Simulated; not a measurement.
# Point defects in BeO

The parent structure is a 32-atom supercell of BeO in the wurtzite structure (space group P6_3mc, No. 186; a = 2.693 Å, c = 4.373 Å) at its relaxed geometry.

One neutral defect a cell, atoms relaxed at fixed cell.

Calculations: PBEsol (PAW; 420 eV plane waves; no spin-orbit coupling).

Candidates:
(a) Ba on a Be site
(b) V on a Be site
(c) Li interstitial (started 1.57 Å from the nearest host atom)

For the base:

```
Item                   Result
--------------------  -------
Gap of the supercell  7.51 eV
```

**Question.** Order them by gap of the supercell, highest first.

**Answer.** (a) Ba on a Be site (5.40 eV), (c) Li interstitial (started 1.57 Å from the nearest host atom) (0.44 eV), (b) V on a Be site (0.24 eV)

The magnetic state is the one reached from the starting moments; the real material's order can differ, and small cells can't hold many antiferromagnetic ones. In so small a cell the defect repeats every few ångströms: this is an ordered compound, not a dilute defect. The large cells' gaps come from a few k-points of a folded zone and are upper bounds. Starting moments died away, wholly or in part, for Ba on a Be site; another magnetic solution may exist. A gap here joins edges of opposite spin (a spin-flip gap).
